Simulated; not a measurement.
Structures of equal composition on the (111) surface of silicon (Si plane on top): (√3x√3)R30° Al adatom at H3; (√3x√3)R30° Al adatom at T4. The slabs share one bottom face, and each structure is named by its start. These are constructed structures in small cells; real faces may alloy, dewet or reconstruct in larger ones, and not all known structures of the face are among them. Slabs of about 13 Å, Fermi-Dirac smearing of 0.025 eV. Bottom of the slabs: H caps. Relaxed from the named starts with such symmetry as they have, on meshes of like density; energies extrapolated to zero smearing; spin only where a row says so; no spin-orbit coupling, no U. Brackets mark spin-polarised runs, whose order is one that fits the cell. Where a second, spin-polarised start was run, the lower counts.

Level of theory: r2SCAN, at the PBE geometry (plane waves to 500 eV, PAW).

Task: Put the candidates in order of energy per 1x1 cell, lowest first, for r2SCAN, at the PBE geometry.

Result: (√3x√3)R30° Al adatom at T4 (0.000 eV), (√3x√3)R30° Al adatom at H3 (0.130 eV)
